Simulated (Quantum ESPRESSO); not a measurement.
Density of states of LaH3O3 (P6_3, 14 atoms in the cell).

```xyz
14
Lattice="6.5145 0.0000 0.0000 -3.2572 5.6417 0.0000 0.0000 0.0000 3.8346" Properties=species:S:1:pos:R:3 pbc="T T T"
La     0.0000     3.7611     1.2142
La     3.2572     1.8806     3.1315
H      3.2924     4.0895     1.3401
H     -1.8954     4.8960     3.2574
H      1.3267     0.8065     1.3401
H     -0.0351     1.5522     3.2574
H      5.1527     0.7457     1.3401
H      1.9306     4.8352     3.2574
O      3.9979     3.4501     1.1740
O     -0.9889     5.1874     3.0913
O      1.5276     1.7373     1.1740
O     -0.7407     2.1916     3.0913
O      4.2462     0.4543     1.1740
O      1.7296     3.9045     3.0913
```

Method of the run: LDA (PZ), GBRV 1.5 ultrasoft (LDA) pseudopotentials (plane waves; Quantum ESPRESSO).

SCF settings: ecutwfc = 40 Ry; ecutrho = 200 Ry; occupations = fixed; potentials = {La: la_lda_v1.uspp.F.UPF, H: h_lda_v1.4.uspp.F.UPF, O: o_lda_v1.2.uspp.F.UPF}; K_POINTS = automatic 3 3 5 0 0 0; nbnd = 36; conv_thr = 1e-10 Ry; mixing_beta = 0.5. Keys of the DOS step: nscf.calculation = nscf; nscf.verbosity = high; nscf.nbnd = 45; nscf.startingwfc = random; nscf.diago_thr_init = 1e-06; nscf.diagonalization = cg; nscf.K_POINTS = automatic 5 5 8 0 0 0; dos.x.fildos = dos.dat; dos.x.Emin = -15 eV; dos.x.Emax = 30 eV; dos.x.DeltaE = 0.05 eV; dos.x.ngauss = 0; dos.x.degauss = 0.00735 Ry.

The starting cell comes from a database of computed structures (which also holds hypothetical and non-ambient phases and stackings), without a prior relaxation at this level.

Total DOS (both spins), as means of the tabulated values in each energy bin; the zero is the program's Fermi level or highest filled level, and the curve is cut to this window:

```
E (eV) | states/eV/cell
    -7.80 |  0.00
    -7.40 |  0.00
    -7.00 |  0.00
    -6.60 |  0.00
    -6.20 |  0.00
    -5.80 |  0.11
    -5.40 | ################## 8.40
    -5.00 | ###################### 10.4
    -4.60 | ##################### 9.59
    -4.20 | ### 1.48
    -3.80 |  0.00
    -3.40 |  0.00
    -3.00 |  0.00
    -2.60 | ### 1.25
    -2.20 | ####################### 10.5
    -1.80 | ############################## 13.9
    -1.40 | ############################ 13.2
    -1.00 | ################### 8.80
    -0.60 | ######################### 11.7
    -0.20 | ##### 2.48
     0.20 |  0.01
     0.60 |  0.00
     1.00 |  0.00
     1.40 |  0.00
     1.80 |  0.00
     2.20 |  0.00
     2.60 |  0.00
     3.00 |  0.00
     3.40 |  0.02
     3.80 | # 0.33
     4.20 | ### 1.27
     4.60 | ### 1.61
```

The gap on the mesh of the DOS step is 3.57 eV.
